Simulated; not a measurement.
**Habitual settings against a tight run: NbAl3 (P1, 4 atoms in the cell)**

Self-consistent single point.

```
CELL_PARAMETERS angstrom
     -1.91698     1.91698     4.29245
      1.91698    -1.91698     4.29245
      1.91698     1.91698    -4.29245
ATOMIC_POSITIONS crystal
  Al 0.46000 0.50657 0.97387
  Al 0.75829 0.24251 0.51516
  Al 0.23825 0.73022 0.45591
  Nb 0.04345 0.02070 0.05506
```

Method: PBEsol, PAW files made with PBE (plane waves).

Base settings: basis.ecutwfc = 420 eV; kpoints.mp_grid.grid = 6 6 8; hamiltonian.xc = pbesol; hamiltonian.pseudopotentials = {kind: paw} (the program's default PAW files); scf.occupations.method = methfessel_paxton; scf.occupations.width = 0.05 eV.

Tight run (finer mesh or higher cutoff; not a proven limit): basis.ecutwfc: 420 eV → 590 eV; kpoints.mp_grid.grid: 6 6 8 → 9 9 11; scf.convergence.dr2_threshold: default (1e-07 eV) → 1e-09 eV. It gave Fermi level (on the code's own zero) 11.21 eV; pressure 2.51 GPa; largest force (vector length) 2.916 eV/Å.

Quick runs, as changes from the base:
- A: the base itself
- B: basis.ecutwfc: 420 eV → 210 eV; kpoints.mp_grid.grid: 6 6 8 → 2 2 2; hamiltonian.xc: pbesol → lda; scf.occupations.method: methfessel_paxton → gaussian; scf.occupations.width: 0.05 eV → 0.2 eV; scf.convergence.dr2_threshold: default (1e-07 eV) → 0.001 eV [LDA (PW92)]
- C: kpoints.mp_grid.grid: 6 6 8 → 4 4 4; scf.occupations.method: methfessel_paxton → fermi_dirac; scf.occupations.width: 0.05 eV → 0.272 eV
- D: basis.ecutwfc: 420 eV → 250 eV; kpoints.mp_grid.grid: 6 6 8 → 3 3 3
- E: basis.ecutwfc: 420 eV → 335 eV; kpoints.mp_grid.grid: 6 6 8 → 2 2 2; hamiltonian.xc: pbesol → lda [LDA (PW92)]
- F: basis.ecutwfc: 420 eV → 295 eV; kpoints.mp_grid.grid: 6 6 8 → 4 4 4; hamiltonian.xc: pbesol → lda; kpoints.mp_grid.shift: default → 0.5 0.5 0.5; scf.convergence.dr2_threshold: default (1e-07 eV) → 0.0001 eV [LDA (PW92)]

Energies are extrapolated to zero smearing width, which holds to low order in the width alone.

Dashes: energy of B, E, F, another energy zero.

† marks runs with another functional, U, potentials or spin treatment: their distance from the tight run is not a convergence error alone.

The count of work is k-points × plane waves × bands × iterations; it is no time. 

Pressures in the table are the program's without its Pulay estimate, at a fixed set of plane waves; the tight run's value above holds the estimate.

The starting cell comes from a database of computed structures (which also holds hypothetical and non-ambient phases and stackings), without a prior relaxation at this level. Its atoms were displaced at random from the sites of space group no. 139. Spin polarisation is off. In the base run, forces exceed 1 eV/Å.

```tsv
run	energy less tight (meV/atom)	pressure less tight (GPa)	largest miss in a force vector (eV/Å)	count of work / tight
A	-0.2	-0.02	0.014	0.20
B†	–	-21.77	0.580	0.0028
C	13.7	0.52	0.022	0.052
D	174.0	-6.23	0.159	0.0086
E†	–	-2.29	0.385	0.0094
F†	–	-4.82	0.157	0.019
```

Among the runs at the tight run's level, the energy misses run from 0.2 to 174.0 meV/atom.

Keys are those of the program.
